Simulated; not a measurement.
## CsPbCl3, pressure series

Start from CsPbCl3 in the cubic perovskite structure (space group Pm-3m, No. 221; a = 5.736 Å).

Cell and atoms are relaxed at each pressure.

Method: PBE, PAW, cutoff 420 eV, no spin-orbit coupling.

Notes on the quantities. enthalpy: H = E + PV relative to the base's energy.

```tsv
change	band gap	enthalpy	volume per atom
base	2.21 eV	–	37.74 Å³
pressure −2 GPa	2.55 eV	-0.50 eV/atom	42.60 Å³
pressure −1 GPa	2.38 eV	-0.24 eV/atom	39.74 Å³
pressure 3 GPa	1.75 eV	+0.67 eV/atom	33.91 Å³
pressure 7 GPa	1.22 eV	+1.47 eV/atom	30.86 Å³
pressure 15 GPa	0.33 eV	+2.92 eV/atom	27.27 Å³
pressure 30 GPa	zero	+5.28 eV/atom	23.57 Å³
pressure 50 GPa	zero	+8.03 eV/atom	20.78 Å³
pressure 75 GPa	zero	+11.09 eV/atom	18.56 Å³
pressure 100 GPa	zero	+13.86 eV/atom	17.09 Å³
```

A case with no gap was solved on a k-mesh chosen for an insulator, which is coarse for it. With Pb present, leaving out spin-orbit coupling can change the band edges. Load acts through the strain it causes; cell and atoms are relaxed under it. Whether these cells are dynamically stable was not tested. Competing high-pressure phases were not computed. All final runs are without spin polarisation. Many cubic perovskites are stable only at high temperature; tilts and polar distortions were not tested. This is not the structure that CsPbCl3 has at room temperature and ambient pressure. A zero or small gap of CsPbCl3 under pressure 30 GPa and CsPbCl3 under pressure 50 GPa can be the functional's error rather than a property of the material.
